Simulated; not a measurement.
Take ZnSiP2 in the chalcopyrite structure (space group I-42d, No. 122; a = 5.4185 Å, c = 10.5397 Å) as the base. Axes: x, y, z lie along a, b, c of the conventional cell.

Level of theory: plane-wave PAW DFT at the PBE level (unnamed code 420 eV), no SOC.

Perturbation: a pure shear with ε_xz = ε_zx = 0.0200; the atoms relax in the strained cell.

Predict the stress tensor and what it implies for the stiffness.

Stress of the strained cell less that of the base (GPa, compression positive):
```
   0.07    0.00   -2.79
   0.00   -0.01    0.00
  -2.79    0.00    0.07
```

Then −Δσ/γ with γ = 2ε = 0.0400 gives secant stiffness values (nonlinear terms included at this strain): C55 ≈ 70 GPa.

As a check, the harmonic strain energy −½ V₀ Δσ:ε is 6.7 meV/atom; the computed energy rise is 6.7 meV/atom.

Stability against distortions was not tested.
